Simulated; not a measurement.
Base system: Pt in the fcc (Cu type) structure (space group Fm-3m, No. 225; relaxed with 0.1 eV smearing).

```
CELL_PARAMETERS angstrom
      0.00000     1.97076     1.97076
      1.97076     0.00000     1.97076
      1.97076     1.97076     0.00000
ATOMIC_POSITIONS crystal
  Pt 0.00000 0.00000 0.00000
```

Cartesian axes are those of the cell as printed.

Method: r2SCAN, PAW, 500 eV (no spin-orbit coupling), earlier PAW set.

Strains are applied to the cell and any free atomic positions relax; under biaxial strain the out-of-plane vector relaxes too.

One change was made to it. Results:

The energy grows by 47 meV/atom; the band gap is still zero; the shortest interatomic distance falls by 0.112 Å, from 2.787 Å to 2.675 Å.

Problem. Which of these changes matches the shifts?
A) biaxial strain −4.03 %, plane normal [001], relaxed out of plane
B) biaxial strain −0.94 %, plane normal [110], relaxed out of plane
C) biaxial strain +1.15 %, plane normal [111], relaxed out of plane

Solution. A, biaxial strain −4.03 %, plane normal [001], relaxed out of plane. For comparison, the energy relative to the base in the other runs: biaxial strain −0.94 %, plane normal [110], relaxed out of plane gives +2.3 meV/atom; biaxial strain +1.15 %, plane normal [111], relaxed out of plane gives +3.8 meV/atom.

Stability against distortions was not tested. All final runs are without spin polarisation.
